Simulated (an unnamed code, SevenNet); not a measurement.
For SiO2 (Fd-3m, No. 227, 6 atoms in the cell; start mp-8352; a measured phase of this formula has another space group), the machine-learned potential SevenNet-l3i5 (trained on PBE and PBE+U data) gives:

| Item | Value |
|---|---|
| lattice parameter a | 7.459 Å |
| bulk modulus | 146 GPa |

Q: What does LDA in the unnamed code (plane waves, PAW) give for the same quantities?

A: 
- lattice constant a: 7.380 Å (decreases by 1.1 %)
- bulk modulus: 157 GPa (grows by 7.5 %)

Changes are worked out from the printed values.

Unless a cell is named, each level is at its own relaxed cell (SevenNet-l3i5 17.29, LDA 16.75 Å³/atom).

Caveats: the bulk modulus is −V dP/dV from two relaxed cells at ±2 % in volume (LDA); the relaxation could not lower the start's symmetry, so the cell can be a saddle point above a distorted one (SevenNet-l3i5, LDA). The unnamed code's density-functional and Hartree–Fock values are scalar-relativistic unless marked +SOC, with PAW data made under PBE.

A start named mp-… is a Materials Project structure, which need not be a measured phase.

The unnamed code is a program for electronic structure.
